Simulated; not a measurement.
Structure of liquid or glassy (it is in mid-quench) Si32O32 (periodic cell): The frame is taken from the quench, at a set temperature of 2320 K (mean kinetic temperature of the ramp that ends there 2565 K), run with the CHGNet potential and a short-range wall. O atoms were pushed apart under 1.9 Å during the dynamics, to hinder bonds among them. The volume is set by the preparation, not predicted. It is a model cell: composition and starting density were chosen by hand, and all elements were melted together. Formal charges leave 64 electrons over. Levels lie close to the Fermi energy in this frame, and no moments were tried. The stretch lasted under a few ps.

```yaml
crystal:
  lattice:
    - [10.26299, 0.00000, 0.00000]
    - [0.00000, 10.26299, 0.00000]
    - [0.00000, 0.00000, 10.26299]
  atoms:
    - { symbol: Si, position: [0.71120, 0.90236, 0.84533] }
    - { symbol: Si, position: [0.49054, 0.22303, 0.25681] }
    - { symbol: Si, position: [0.49151, 0.94493, 0.96018] }
    - { symbol: Si, position: [0.67357, 0.68811, 0.40911] }
    - { symbol: Si, position: [0.22259, 0.71163, 0.97489] }
    - { symbol: Si, position: [0.14844, 0.15529, 0.43568] }
    - { symbol: Si, position: [0.54533, 0.77987, 0.69273] }
    - { symbol: Si, position: [0.25861, 0.40941, 0.64026] }
    - { symbol: Si, position: [0.61474, 0.55349, 0.02663] }
    - { symbol: Si, position: [0.04867, 0.60690, 0.14458] }
    - { symbol: Si, position: [0.18505, 0.81882, 0.49742] }
    - { symbol: Si, position: [0.37486, 0.38415, 0.42142] }
    - { symbol: Si, position: [0.92942, 0.50689, 0.81351] }
    - { symbol: Si, position: [0.03256, 0.00320, 0.98736] }
    - { symbol: Si, position: [0.61049, 0.23192, 0.49595] }
    - { symbol: Si, position: [0.14596, 0.96297, 0.21395] }
    - { symbol: Si, position: [0.31500, 0.88125, 0.32681] }
    - { symbol: Si, position: [0.03648, 0.31737, 0.98770] }
    - { symbol: Si, position: [0.69952, 0.96827, 0.15740] }
    - { symbol: Si, position: [0.82842, 0.19832, 0.51157] }
    - { symbol: Si, position: [0.29283, 0.86892, 0.74901] }
    - { symbol: Si, position: [0.41564, 0.59984, 0.22240] }
    - { symbol: Si, position: [0.26758, 0.01172, 0.99195] }
    - { symbol: Si, position: [0.32915, 0.45281, 0.86275] }
    - { symbol: Si, position: [0.70025, 0.27178, 0.16623] }
    - { symbol: Si, position: [0.33631, 0.19953, 0.78443] }
    - { symbol: Si, position: [0.89166, 0.70605, 0.00340] }
    - { symbol: Si, position: [0.91411, 0.92953, 0.16142] }
    - { symbol: Si, position: [0.58468, 0.95835, 0.39355] }
    - { symbol: Si, position: [0.91854, 0.83617, 0.48309] }
    - { symbol: Si, position: [0.92708, 0.99574, 0.72438] }
    - { symbol: Si, position: [0.89124, 0.18125, 0.24744] }
    - { symbol: O, position: [0.34921, 0.60072, 0.92754] }
    - { symbol: O, position: [0.21089, 0.09876, 0.30258] }
    - { symbol: O, position: [0.05259, 0.64722, 0.93582] }
    - { symbol: O, position: [0.63876, 0.87040, 0.04320] }
    - { symbol: O, position: [0.18344, 0.38968, 0.98435] }
    - { symbol: O, position: [0.44026, 0.88330, 0.67796] }
    - { symbol: O, position: [0.80790, 0.60322, 0.89976] }
    - { symbol: O, position: [0.31273, 0.53198, 0.71266] }
    - { symbol: O, position: [0.71101, 0.11959, 0.09085] }
    - { symbol: O, position: [0.20944, 0.62710, 0.12495] }
    - { symbol: O, position: [0.92414, 0.84867, 0.66570] }
    - { symbol: O, position: [0.83532, 0.70361, 0.45429] }
    - { symbol: O, position: [0.99411, 0.22723, 0.35474] }
    - { symbol: O, position: [0.43496, 0.96118, 0.42995] }
    - { symbol: O, position: [0.63381, 0.84621, 0.28923] }
    - { symbol: O, position: [0.58059, 0.97586, 0.84063] }
    - { symbol: O, position: [0.53999, 0.05568, 0.22237] }
    - { symbol: O, position: [0.38873, 0.51364, 0.34827] }
    - { symbol: O, position: [0.65508, 0.75905, 0.78178] }
    - { symbol: O, position: [0.96375, 0.27324, 0.11886] }
    - { symbol: O, position: [0.21584, 0.28791, 0.72664] }
    - { symbol: O, position: [0.92220, 0.85724, 0.94383] }
    - { symbol: O, position: [0.98162, 0.09447, 0.84724] }
    - { symbol: O, position: [0.71858, 0.39961, 0.09390] }
    - { symbol: O, position: [0.19947, 0.91633, 0.63468] }
    - { symbol: O, position: [0.92967, 0.36418, 0.89569] }
    - { symbol: O, position: [0.42673, 0.32339, 0.85888] }
    - { symbol: O, position: [0.61261, 0.77904, 0.54083] }
    - { symbol: O, position: [0.84285, 0.68998, 0.15809] }
    - { symbol: O, position: [0.90734, 0.10768, 0.60394] }
    - { symbol: O, position: [0.40486, 0.75697, 0.24669] }
    - { symbol: O, position: [0.68992, 0.07560, 0.44941] }
```

Level of theory: PBE, scalar-relativistic without spin-orbit coupling (plane waves to 420 eV, PAW). Sampling: the zone centre alone; Fermi-Dirac width 0.1 eV; no spin polarisation. One k-point is coarse where levels lie close to the Fermi energy, as here: forces can move by some tenths of an eV/Å on a denser mesh.

Task: What static pressure (without the ions' kinetic part) does the frame have on this sampling and cutoff?

Result: 3.29 GPa

Task: Which atoms bear the largest forces, and how large is the r.m.s. force component?

Result: Si7 (8.48 eV/Å along [-0.36, -0.36, -0.86]), Si8 (7.83 eV/Å along [-0.26, 0.02, -0.97]), O51 (7.70 eV/Å along [0.73, -0.05, 0.68]), O56 (6.11 eV/Å along [-0.18, 0.85, -0.50]), Si1 (5.85 eV/Å along [0.99, -0.14, -0.02]), Si12 (5.60 eV/Å along [-0.04, -0.85, 0.53]), Si18 (5.43 eV/Å along [0.76, -0.27, 0.59]), O48 (5.20 eV/Å along [-0.33, 0.85, -0.41]). The r.m.s. component is 1.90 eV/Å.
